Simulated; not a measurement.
**PbI2: pressure series**

Start from PbI₂ in the CdI2 type structure (space group P-3m1, No. 164).

```yaml
crystal:
  lattice:
    - [4.55992, 0.00000, 0.00000]
    - [-2.27996, 3.94901, 0.00000]
    - [0.00000, 0.00000, 7.05391]
  atoms:
    - { symbol: Pb, position: [0.00000, 0.00000, 0.00000] }
    - { symbol: I, position: [0.33333, 0.66667, 0.26672] }
    - { symbol: I, position: [0.66667, 0.33333, 0.73328] }
```

Cell and atoms are relaxed at each pressure.

Method: r2SCAN+rVV10, without spin-orbit coupling.

Computed cases, in order: 0 GPa (base); pressure 0.9 GPa; pressure 2.1 GPa; pressure 4.5 GPa; pressure 9 GPa; pressure 15 GPa; pressure 22.5 GPa; pressure 30 GPa.

### Question
Between which two neighbouring cases does the band gap open or close?

### Answer
Between pressure 15 GPa (0.18 eV) and pressure 22.5 GPa (zero). The whole series: 0 GPa (base): 2.58 eV; pressure 0.9 GPa: 2.48 eV; pressure 2.1 GPa: 2.39 eV; pressure 4.5 GPa: 2.28 eV; pressure 9 GPa: 1.28 eV; pressure 15 GPa: 0.18 eV; pressure 22.5 GPa: zero; pressure 30 GPa: zero.

A case with no gap was solved on a k-mesh chosen for an insulator, which is coarse for it. From pressure 22.5 GPa on, the axis ratio c/a lies over 15 % from the base's, so the cell there is far from its starting form. With I and Pb present, leaving out spin-orbit coupling can change the band edges. Load acts through the strain it causes; cell and atoms are relaxed under it. Stability against distortions was not tested. Competing high-pressure phases were not computed. All final runs are without spin polarisation. The zero or small gap of PbI2 under pressure 15 GPa can change with the level of theory.
